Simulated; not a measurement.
# GaCuSe2: pressure series

Base system: GaCuSe₂ in the chalcopyrite structure (space group I-42d, No. 122).

```
CELL_PARAMETERS angstrom
     -2.83601     2.83601     5.63158
      2.83601    -2.83601     5.63158
      2.83601     2.83601    -5.63158
ATOMIC_POSITIONS crystal
  Cu 0.75000 0.25000 0.50000
  Cu 0.00000 0.00000 0.00000
  Ga 0.25000 0.75000 0.50000
  Ga 0.50000 0.50000 0.00000
  Se 0.11877 0.12500 0.49377
  Se 0.63123 0.62500 0.50623
  Se 0.37500 0.88123 0.00623
  Se 0.87500 0.36877 0.99377
```

Cell and atoms are relaxed at each pressure.

Level of theory: DFT with PBE, PAW potentials and a 420 eV plane-wave cutoff, no spin-orbit coupling, earlier PAW set.

```csv
pressure (GPa),volume per atom (Å³/atom)
0,22.647
1.8,?
4.2,21.320
9,20.217
18,18.745
30,17.398
```

Q: Fit the third-order Birch–Murnaghan form P(V) = (3B₀/2)[(V₀/V)^(7/3) − (V₀/V)^(5/3)]·[1 + (3/4)(B₀′ − 4)((V₀/V)^(2/3) − 1)] (squares taken in P) to the rows shown and predict the withheld row.

A: Least squares on the printed values gives V₀ = 22.643 Å³/atom, B₀ = 60.7 GPa, B₀′ = 4.7; this predicts 22.023 Å³/atom, and the run gives 22.021 Å³/atom, 0.002 lower.

Load acts through the strain it causes; cell and atoms are relaxed under it. Whether these cells are dynamically stable was not tested. No other phases were tried under pressure. All final runs are without spin polarisation.
